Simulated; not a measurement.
BiFeO3 (R3m, No. 160, 10 atoms in the cell; start mp-22949; a measured phase of this formula has another space group) was calculated with PBEsol (plane waves, PAW).

Numerical settings: plane-wave cutoff 500 eV, 8×8×8 k mesh, gaussian smearing 0.02 eV, antiferromagnetic order (the two Fe atoms of the 10-atom cell have opposite moments), scalar-relativistic PAW data made under PBE.

Cell (relaxed at this level):

```cif
data_Bi3Fe3O9
_chemical_formula_sum 'Fe3 Bi3 O9'
_space_group_name_H-M_alt 'R3m :H'
_space_group_IT_number 160
_space_group_name_Hall 'R 3 -2"'
_cell_length_a 5.57508
_cell_length_b 5.57508
_cell_length_c 6.99734
_cell_angle_alpha 90.000
_cell_angle_beta 90.000
_cell_angle_gamma 120.000
loop_
_atom_site_label
_atom_site_type_symbol
_atom_site_symmetry_multiplicity
_atom_site_Wyckoff_symbol
_atom_site_fract_x
_atom_site_fract_y
_atom_site_fract_z
_atom_site_occupancy
Fe1 Fe 3 a 0.00000 0.00000 0.95781 1
Bi1 Bi 3 a 0.00000 0.00000 0.52311 1
O1 O 9 b 0.35076 0.17538 0.08209 1
```
(The calculation used a cell of 10 atoms; values per cell refer to that cell.)

Question: Predict the band gap.

Answer: 
band gap: 0.55 eV (on the SCF k mesh)

Note: the magnetic order was assumed, not searched for or taken from measurement; a magnet's gap depends somewhat on the PAW data; the relaxation could not lower the start's symmetry, so the cell can be a saddle point above a distorted one.

Spin–orbit coupling is not included; with these elements it can move the gap by several tenths of an eV or more.

Static lattice: no zero-point or thermal effects.

It cost roughly 24 core-minutes of CPU time.

A start named mp-… is a Materials Project structure, which need not be a measured phase.
